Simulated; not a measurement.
For Y2C (R-3m, No. 166), LDA (PAW) gives:

| Quantity | Value |
|---|---|
| lattice parameter a | 3.525 Å |
| c axis length | 18.112 Å |

Problem. What does r²SCAN-D4 (PAW) give for the same quantities?

Solution. 
- lattice constant a: 3.610 Å (rises by 2.4 %)
- lattice parameter c: 18.318 Å (increases by 1.1 %)

Changes are worked out from the printed values.

Unless a cell is named, each level is at its own relaxed cell (LDA 21.66, r²SCAN-D4 22.97 Å³/atom).

The program's density-functional and Hartree–Fock values are scalar-relativistic unless marked +SOC, with PAW data made under PBE.

The program is a code for electronic structure.
